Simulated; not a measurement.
Base system: MgSe in the rock salt structure (space group Fm-3m, No. 225; a = 5.472 Å). Axes: x, y, z lie along the cube axes.

Calculations: r2SCAN, PAW, 500 eV (no spin-orbit coupling).

Now apply this change: tensor shear ε_yz = −3.66 % (engineering shear γ = -0.0732), atoms relaxed at fixed cell.

Task: Predict the stress tensor and what it implies for the stiffness.

Result: Stress of the strained cell less that of the base (GPa, compression positive):
```
  -0.17    0.00    0.00
   0.00    0.25    3.59
   0.00    3.59    0.25
```

Then −Δσ/γ with γ = 2ε = -0.0732 gives secant stiffness values (nonlinear terms included at this strain): C44 ≈ 49 GPa.

As a check, the harmonic strain energy −½ V₀ Δσ:ε is 17 meV/atom; the computed energy rise is 17 meV/atom.

Whether these cells are dynamically stable was not tested.
